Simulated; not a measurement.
Base system: NbN in the rock salt structure (space group Fm-3m, No. 225; a = 4.411 Å). Axes: x, y, z lie along the cube axes.

Calculations: r2SCAN, PAW, 500 eV (no spin-orbit coupling).

Strains are applied to the cell and any free atomic positions relax; under stress the whole cell relaxes.

One change was made to it. Results:

```json
[
 {"quantity": "energy relative to the base (free energy F)", "base": "0 meV/atom", "after": "+3.8 meV/atom"},
 {"quantity": "volume per atom", "base": "10.73 Å³", "after": "10.83 Å³"},
 {"quantity": "band gap", "base": "zero", "after": "zero"}
]
```

**Question.** Name the change that was made.
A. uniaxial stress, 8 GPa tension along z
B. isotropic strain −1.63 %
C. uniaxial strain ε_yy = +0.86 %

**Answer.** A, uniaxial stress, 8 GPa tension along z. For comparison, the energy relative to the base in the other runs: isotropic strain −1.63 % gives +27 meV/atom; uniaxial strain ε_yy = +0.86 % gives +1.6 meV/atom.

Without a gap, meshes like the base's 18×18×18 leave anisotropic stresses uncertain by several tenths of a GPa, and small strain energies with them. Beyond what the load breaks, stability against distortions was not tested. The final runs are not spin-polarised.
